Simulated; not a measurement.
One thermal frame of MoSi2 (C11b type), cell Si36Mo18, begun in the crystal structure [in the run: it stayed crystalline; mean temperature 1137 K (target 1150 K); density 6.00 g/cm³, volume +4 % from the start crystal's], 1150 K, computed (plane waves, PAW) at several levels on the same positions and k-sampling (2x2x2 mesh shifted by half a step); no spin polarisation or spin-orbit coupling.

The frame comes from MD with PBE. The base level is PBE (cutoff 420 eV), whose static pressure on this k-sampling is -1.4 GPa. On the run's last frame a denser k-mesh moved the forces by 0.040 eV/Å rms, the static pressure by 0.09 GPa and the free energy by 2 meV/atom, which is about how far such values are converged. That check is the base level's. Differences between levels on one k-sampling err less than the absolute values. Cutoffs of the other levels: 500 eV for r2SCAN, the files' default (420 eV for most) otherwise. Volume per atom 14.03 Å³.

```
level   static pressure less the base's (GPa)  rms force change from the base (eV/Å)            cost
------  -------------------------------------  -------------------------------------  --------------
PBE                                         0                                      0          (base)
r2SCAN                             (withheld)                             (withheld)  (not compared)
```

Some entries are withheld; supply them.


- r2SCAN, static pressure less the base's (GPa): -3.4
- r2SCAN, rms force change from the base (eV/Å): 0.06

The program is an electronic-structure code.
